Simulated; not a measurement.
A 73-atom cell of Si interstitial in epsilon TaN, charge 0, off equilibrium (a step of a relaxation). All values below come from PBE, PAW (plane waves to 420 eV). 4×4×4 Γ-centred k-points, no spin polarisation. The relaxation began from host sites. No random moves were made, so the site's symmetry is held. Other starts of this defect can end lower.

```
73
Lattice="10.455 0.000 0.000 -5.227 9.054 0.000 0.000 0.000 8.764" Properties=species:S:1:pos:R:3 pbc="T T T"
Ta    -0.011    -0.019    -0.009
Ta    -0.280     2.932     1.461
Ta     2.679     1.223     1.461
N     -1.073     1.742    -0.058
N      2.045    -0.059    -0.058
N      1.605     2.780    -0.074
Ta    -0.011    -0.019     2.931
Ta    -0.018     3.020     4.400
Ta     2.624     1.495     4.400
N     -1.073     1.742     2.979
N      2.045    -0.059     2.979
N      1.605     2.780     2.996
Ta     0.001     0.002     5.843
Ta    -0.018     3.020     7.285
Ta     2.624     1.495     7.285
N     -1.036     1.771     5.843
N      2.052    -0.012     5.843
N      1.598     2.767     5.843
Ta    -2.628     4.511    -0.009
Ta    -2.614     7.479     1.461
Ta    -0.007     5.991     1.461
N     -3.628     6.291    -0.007
N     -0.585     4.513    -0.012
N     -1.028     7.249     0.009
Ta    -2.628     4.511     2.931
Ta    -2.602     7.526     4.393
Ta    -0.010     6.047     4.387
N     -3.628     6.291     2.929
N     -0.585     4.513     2.934
N     -1.028     7.249     2.913
Ta    -2.609     4.519     5.843
Ta    -2.602     7.526     7.292
Ta    -0.010     6.047     7.298
N     -3.616     6.301     5.843
N     -0.557     4.525     5.843
N     -1.026     7.274     5.843
Ta     5.221    -0.021    -0.009
Ta     5.192     2.989     1.461
Ta     7.784     1.476     1.461
N      4.201     1.750    -0.012
N      7.262     0.004    -0.007
N      6.792     2.735     0.009
Ta     5.221    -0.021     2.931
Ta     5.242     3.015     4.387
Ta     7.819     1.509     4.393
N      4.201     1.750     2.934
N      7.262     0.004     2.929
N      6.792     2.735     2.913
Ta     5.218     0.000     5.843
Ta     5.242     3.015     7.298
Ta     7.819     1.509     7.292
N      4.197     1.780     5.843
N      7.265     0.019     5.843
N      6.812     2.749     5.843
Ta     2.748     4.760    -0.307
Ta     2.603     7.558     1.461
Ta     5.244     6.033     1.461
N      1.562     6.370    -0.023
N      4.736     4.538    -0.023
N      4.194     7.263    -0.009
Ta     2.748     4.760     3.228
Ta     2.611     7.593     4.395
Ta     5.270     6.058     4.395
N      1.562     6.370     2.945
N      4.736     4.538     2.945
N      4.194     7.263     2.931
Ta     2.639     4.571     5.843
Ta     2.611     7.593     7.291
Ta     5.270     6.058     7.291
N      1.576     6.346     5.843
N      4.708     4.538     5.843
N      4.207     7.286     5.843
Si     2.039     3.532     1.461
```

Problem. Which atoms (counted from 1) feel the largest forces, and how much energy is released by the end of this relaxation?

Solution. 
| atom | Fx | Fy | Fz | size (eV/Å) |
|---|---|---|---|---|
| Si73 | 0.17 | 0.29 | 0.00 | 0.33 |
| Ta55 | -0.09 | -0.16 | -0.04 | 0.19 |
| Ta61 | -0.09 | -0.16 | 0.04 | 0.19 |
Relaxation lowers the energy by 0.034 eV.
